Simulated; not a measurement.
H interstitial in CaS (Fm-3m) (start: void with 4Ca4S nearest; 64-site cell, 2×2×2 shifted sampling). Level of theory: PBE, PAW (plane waves to 420 eV). Total energies of the localised charge states, counted from that of charge +1, and their image corrections (point charge with alignment); the host's valence-band maximum lies at 5.878 eV on the cells' energy zero and its gap is 2.38 eV.

```tsv
charge	moment (μB)	E − E(first) (eV)	correction (eV)
+1	not spin-polarised	0.000	0.170
0	1.0	8.050	0.000
−1	not spin-polarised	14.869	0.123
```

Task: Derive the transition levels above the valence-band maximum and say which of them are thermodynamic.

Result: A level is the Fermi energy at which two charges have equal formation energy: ε(q/q′) = [E(q′) + corr(q′) − E(q) − corr(q)] / (q − q′) − E_VBM.
ε(+1/0) = [(8.050 + 0.000) − (0.000 + 0.170)] / 1 − 5.878 = 2.00 eV
ε(0/−1) = [(14.869 + 0.123) − (8.050 + 0.000)] / 1 − 5.878 = 1.06 eV
Charge 0 lies above the lower envelope where its neighbours cross, so the level that counts is ε(+1/−1) = [(14.869 + 0.123) − (0.000 + 0.170)] / 2 − 5.878 = 1.53 eV.
Thermodynamic levels at least 0.1 eV inside the gap: (+1/−1) at 1.53 eV. They hold to tenths of an eV in this cell. Charges with a result: +1, 0, −1. Others weren't obtained, and one of them could lie lower, also by skipping a charge. The geometries come from one start.
